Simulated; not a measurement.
Smallest direct gap on the k points sampled of ZrGeO₃ (model structure, started from the PbTiO3 type, P4mm, No. 99, 5 atoms in the cell) at several levels of theory

No measured value is used here.

```tsv
level (code)	value (eV)	cell (Å³/atom)
LDA	2.22	13.41
PBEsol	2.22	13.81
PBEsol+SOC	?	13.81
r²SCAN	2.54	14.04
r²SCAN+SOC	2.49	13.81
dielectric-dependent PBEsol hybrid	3.47	13.81
HSE06	3.48	13.81
HSE06+SOC	?	13.81
PBE0	?	13.81
```

Question: Complete the blanks.

Answer: 
- PBEsol+SOC, value (eV): 2.17
- HSE06+SOC, value (eV): 3.43
- PBE0, value (eV): 4.19

At these levels the smallest gap is indirect and lower: LDA 1.38, PBEsol 1.39, PBEsol+SOC 1.39, r²SCAN 1.68, r²SCAN+SOC 1.65, dielectric-dependent PBEsol hybrid 2.38, HSE06 2.30, HSE06+SOC 2.30, PBE0 2.99 eV. Computed values are for a static lattice. Spin–orbit coupling is included only where a level's name says +SOC; with heavier elements it mostly lowers gaps and can invert bands.  The dielectric-dependent PBEsol hybrid took an exact-exchange fraction of 0.165 (1/ε∞ as computed). Values are at the PBEsol cell; LDA at the level's own equilibrium cell; PBEsol at the level's own relaxed cell; r²SCAN at the level's own equilibrium cell. Cutoffs and k meshes differ between the levels. The program's density-functional and Hartree–Fock values are scalar-relativistic unless marked +SOC, with PAW data made under PBE.

A model structure was made by putting elements into a prototype or built by hand; it is no filed structure, need not be a known phase, and can be a saddle point held by its symmetry.
